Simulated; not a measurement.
System: interstitial H in RbAlF4 (P4/mmm) (charge state +1). Level of theory: PBE, PAW (plane waves to 420 eV).

Cell of 108 host sites held at the relaxed PBE lattice; the Γ point alone; Fermi-Dirac width 0.01 eV, spin-restricted; finite-size errors left in. Static, classical nuclei. The charge state is imposed; whether it is stable for some Fermi level was not computed. Sites that were not tried may lie lower.

The step: several atoms move together, H the farthest; the atom moves 2.63 Å along (-0.50, 0.50, 0.00) of the unit cell; the moving atom starts with neighbours F at 1.15, F at 1.16, F at 2.19 Å and ends with 2 F at 1.16, F at 2.19 Å. On the band's own sampling the forward barrier is 0.70 eV. Harmonic modes of the moving H atom alone, all others held, come from finite differences of 0.015 Å. The check of the saddle point's order was inconclusive, and it lies on a symmetry element of the cell, where a band can be held.

Problem. Give the atom's modes at both geometries.

Solution. start 33.7, 39.4, 43.2 THz; saddle point 15.2i, 24.3 and 106.0 THz.

Problem. What attempt frequency and zero-point change of the barrier follow from these modes alone, and what classical rate at 1000 K?

Solution. ν = (33.7 × 39.4 × 43.2) / (24.3 × 106.0) ≈ 22 THz. The zero-point energy changes the barrier by h/2 × (130.3 − 116.3) THz = 0.029 eV. The classical rate is ν exp(−0.70/0.0862) ≈ 7e9 s⁻¹. One atom's modes give a rough prefactor, not that of the whole cell.
